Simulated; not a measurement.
MgSe under load (space group I4/mmm), PBEsol with spin-orbit coupling, rigid bands. Condition of this run: uniaxial stress zz = 2 GPa (compression positive) (the target of the relaxation). Band gap 1.56 eV, N_c = 4.53e18 cm⁻³ and N_v = 1.92e19 cm⁻³ at 300 K, conductivity masses along y (a = (0.00, 2.73, 2.68) Å; b = (2.73, 0.00, 2.68) Å; c = (2.73, 2.73, 0.00) Å) of 0.256 mₑ (electrons) and 0.842 mₑ (holes). Take k_BT = 0.02585 eV.

Q: What thermal injection velocity √(2k_BT/πm) limits a ballistic channel along the direction named?

A: 1.06e7 cm/s for electrons and 5.86e6 cm/s for holes, a ratio of √(m_h/m_e) = 1.81, for dilute carriers.

Q: What built-in voltage has an abrupt junction with N_A = 1e16 and N_D = 1e18 cm⁻³, all dopants ionised?

A: V_bi = E_g/e − (k_BT/e) ln(N_c N_v/(N_A N_D)) = 1.56 − 0.02585 × 9.07 = 1.33 V, for the computed gap.

Q: A film of it is 8 nm thick, with its normal along the direction named. Estimate the confinement energies in an infinite well.

A: ħ²π²/(2m t²) = 0.376 eV·nm²/(m/mₑ × t²) gives 23.0 meV for electrons and 6.98 meV for holes, so the gap would widen to about 1.59 eV. Finite barriers and nonparabolic bands lower this, and with several valleys or bands the heaviest mass along the normal sets the lowest level, not this average.

Rigid bands with the computed gap; masses take one relaxation time for all states.
